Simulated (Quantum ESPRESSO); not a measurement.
Equation of state of AlB2-type MgB2 (space group 191): energy against volume (Quantum ESPRESSO, PBE)

```
MgB2
1.0
    3.03506     0.00000     0.00000
   -1.51753     2.62844     0.00000
    0.00000     0.00000     3.45741
Mg B
1 2
Direct
  0.00000   0.00000   0.00000
  0.66667   0.33333   0.50000
  0.33333   0.66667   0.50000
```

Level of theory: PBE, PSlibrary PAW (PBE) pseudopotentials (plane waves; Quantum ESPRESSO). Settings: ecutwfc = 143 Ry; ecutrho = 1001 Ry; occupations = smearing; smearing = fermi-dirac; degauss = 0.0036749 Ry; potentials = {Mg: Mg.pbe-spn-kjpaw_psl.1.0.0.UPF, B: B.pbe-n-kjpaw_psl.1.0.0.UPF}; K_POINTS = automatic 22 22 17 0 0 0; conv_thr = 1e-10 Ry. The cell above is the first row's. The rows scale it uniformly. In all rows fractional positions and the k mesh are held. E is the free energy at the stated smearing, counted from the lowest row.

```
V (Å^3/atom)  E (meV/atom)
------------  ------------
9.194                 9.48
9.394                 2.54
9.594                 0.00
9.793                 1.46
9.993                 6.56
10.193               14.96
10.393               26.36
10.593               40.47
10.793                   ?
```

Using the third-order Birch-Murnaghan form, a cubic in V^(-2/3), estimate the missing E at V = 10.793 from the other rows, showing the fit.

With u = V^(-2/3) - 0.217, the rows have u = 0.010858, 0.007612, 0.004479, 0.001469, -0.001456, -0.004285, -0.007023, -0.009674. Least squares gives E = 3.569 - 1744.92·u + 212500·u² - 150318·u³. Residuals (row less fit): -0.003, 0.007, -0.003, -0.004, -0.001, 0.000, 0.003, -0.003; standard error 0.005 (degrees of freedom: 4). Its minimum lies at u = 0.004124, so V0 = (0.221124)^(-3/2) = 9.617. There d²E/du² = 421300 and d³E/du³ = -901900, so B0 = (4/9) × 9.617^(-7/3) × 421300 × 0.160218 = 153 GPa (the last factor turns the table's units into GPa), and B0' = 4 + (2/3) × 0.221124 × (-901900)/421300 = 3.7. The program's pressures in the fitted runs (not shown) pass through zero at V = 9.61, 0.04 % from this V0. At the withheld row, u = -0.012243, so E = 3.569 - 1744.92 × (-0.012243) + 212500 × (-0.012243)² - 150318 × (-0.012243)³ = 57.060 meV/atom. The calculation gives 57.07 meV/atom, 0.010 meV/atom above the prediction (under 0.05 % of the range of E in the table). The row lies outside the fitted rows, so this is an extrapolation. From the scatter of the fitted rows alone, a prediction at this place has a standard error of 0.012 meV/atom, so the miss is 0.8 times that.

Carrying the step between the two nearest rows on in a straight line would have given 54.58, off by 2.49; series whose last step already gives the withheld value aren't shown. The scan was laid around a cell of about the measured size, scaled by a guess for this functional; axis ratios and inner coordinates come from that cell. The runs keep the symmetry of the cell, so they don't test it for distortions. The shape of the cell and the inner coordinates aren't relaxed, so V0 and B0 belong to this uniform scaling; a relaxed crystal lies no higher in energy and is usually softer. Cutoffs and mesh are single choices, not tested for convergence of this quantity. Series with a scatter that would blur these digits, or in which a gap closes, are not shown. Nor are scans whose minimum lies at an end fitted in this form.
